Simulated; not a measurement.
The (221) surface of bcc W in its 1x1 cell, outermost plane spacing 0.53 Å in the ideal cut

All values below come from PBE (plane waves to 420 eV, PAW).

Set-up: 20 atoms, 10.1 Å thick at the start (thin: gaps and levels are the slab's own); mesh 9x6x1; 0.1 eV smearing; dipole correction on; all atoms relaxed; held to the part of the start's symmetry that mesh and held atoms allow; no spin, no spin-orbit, no U.

```json
{
 "surface energy (mean of both faces)": "3.60 J/m^2",
 "surface_energy_before_relaxation": "3.89 J/m²",
 "work_function_of_the_top_face": "4.29 eV",
 "energy_released_by_relaxation": "1.12 eV",
 "cost": "roughly 40 core-minutes"
}
```
